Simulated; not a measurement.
**Alloy series in GaN**

Take GaN in the wurtzite structure (space group P6_3mc, No. 186; a = 3.1831 Å, c = 5.1836 Å) as the base.

The other end (x = 1) is AlN in the wurtzite structure (space group P6_3mc, No. 186): 10.40 Å³/atom, gap 4.88 eV.

Al replaces a fraction x of Ga; each row is one arrangement (x, atoms in the cell, starting space group or random), fully relaxed.

Method: r2SCAN/PAW, no spin-orbit coupling.

Candidates:
(a) x(Al) = 0.167, 12 atoms, P31m
(b) x(Al) = 0.75, 8 atoms, Pm
(c) x(Al) = 0.5, 12 atoms, Cm

Before the change:

The band gap is 2.35 eV.

Q: Order them by band gap, highest first.

A: (b) x(Al) = 0.75, 8 atoms, Pm (4.15 eV), (c) x(Al) = 0.5, 12 atoms, Cm (3.52 eV), (a) x(Al) = 0.167, 12 atoms, P31m (2.75 eV)

Each cell is one ordered arrangement of few atoms, which overstates ordering effects compared with a random alloy. Whether these cells are dynamically stable was not tested.
